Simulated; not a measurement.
Functionals compared on O on the 1x1 (101) surface of anatase TiO2 (cut with top plane O), one in a 2x1 cell, started at the site 'over Ti at depth 0.9 Å', in the program (plane waves, PAW). The structure was relaxed with PBE; the other rows are single points on it, each with its references at the same level. Cutoff 420 eV (500 eV for r2SCAN). The points keep PBE's geometry, so the relaxation of a polaron and the settling of charge on one site are left out. HSE06 used the coarser mesh 2x3x1.

Set-up: 37 atoms, 9.4 Å thick at the start under the adsorbate (thin: gaps and levels are the slab's own); mesh 3x4x1; 0.01 eV smearing; dipole correction on; 14 atoms held, the rest relaxed; no symmetry held; spin-polarised, ending with about 2.0 μB a cell (a triplet O adatom bound to Ti, with its nearest surface O 2.2 Å away; the spin-paired state, in which O forms a peroxide with a surface O, is not compared here and may well lie lower); orders that need a larger cell were not tried, no spin-orbit, no U, no dispersion correction. These notes are the PBE run's. r2SCAN: The program's check for a lower electronic state was not made. HSE06: The program's check for a lower electronic state was not made. Adsorption energies are against ½ O2(g). A negative adsorption energy means that the adsorbate is more stable on the surface than in its reference.

A dash marks a value that is undefined for that row or was read on another mesh.

| functional | adsorption energy (eV) | gap of the slab on its k-mesh (eV) | highest filled level below the top vacuum level (eV) | magnetic moment of the cell (μB) |
|---|---|---|---|---|
| PBE | 2.35 | 0.96 | 7.99 | 2.00 |
| RPBE | 2.44 | 0.99 | 7.85 | 2.00 |
| r2SCAN | 2.19 | 1.42 | 8.15 | 2.00 |
| HSE06 | (withheld) | – | – | 2.00 |

**Question.** Complete the blanks.

**Answer.** 
- HSE06, adsorption energy (eV): 2.43

The program is a first-principles code.
